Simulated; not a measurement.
Response to strain in CdS

The parent structure is CdS in the zinc blende structure (space group F-43m, No. 216).

```
CdS
1.0
    0.00000     2.96333     2.96333
    2.96333     0.00000     2.96333
    2.96333     2.96333     0.00000
Cd S
1 1
Direct
  0.00000   0.00000   0.00000
  0.25000   0.25000   0.25000
```

Cartesian axes are those of the cell as printed.

Strains are applied to the cell and any free atomic positions relax; under biaxial strain the out-of-plane vector relaxes too.

Method: PBE (PAW, no spin-orbit coupling).

Notes on the quantities. pressure: mean of the normal stresses, compression positive.

```csv
case,electron mass,out-of-plane strain,band gap,pressure
base,0.12 mₑ (at Γ),–,1.04 eV,0.00 GPa
"biaxial strain −3.00 %, plane normal [001], relaxed out of plane","0.13 mₑ out of plane, 0.12 mₑ in plane (at Γ)",+4.11 %,1.00 eV,1.02 GPa
"biaxial strain −1.50 %, plane normal [001], relaxed out of plane",–,+2.08 %,1.02 eV,0.50 GPa
"biaxial strain −1.00 %, plane normal [001], relaxed out of plane",0.12 mₑ (at Γ),+1.39 %,1.03 eV,0.33 GPa
"biaxial strain +0.50 %, plane normal [001], relaxed out of plane",0.12 mₑ (at Γ),-0.71 %,1.01 eV,-0.16 GPa
"biaxial strain +1.00 %, plane normal [001], relaxed out of plane",0.12 mₑ (at Γ),-1.42 %,0.98 eV,-0.31 GPa
"biaxial strain +1.50 %, plane normal [001], relaxed out of plane",0.12 mₑ (at Γ),-2.15 %,0.96 eV,-0.45 GPa
"biaxial strain +2.00 %, plane normal [001], relaxed out of plane",–,-2.89 %,0.93 eV,-0.60 GPa
"biaxial strain +2.50 %, plane normal [001], relaxed out of plane","0.11 mₑ out of plane, 0.12 mₑ in plane (at Γ)",-3.63 %,0.90 eV,-0.73 GPa
"biaxial strain +3.00 %, plane normal [001], relaxed out of plane","0.11 mₑ out of plane, 0.12 mₑ in plane (at Γ)",-4.36 %,0.88 eV,-0.88 GPa
```

Masses are band curvatures over ±0.01 Å⁻¹ around the edge. No phonon test of stability was made.
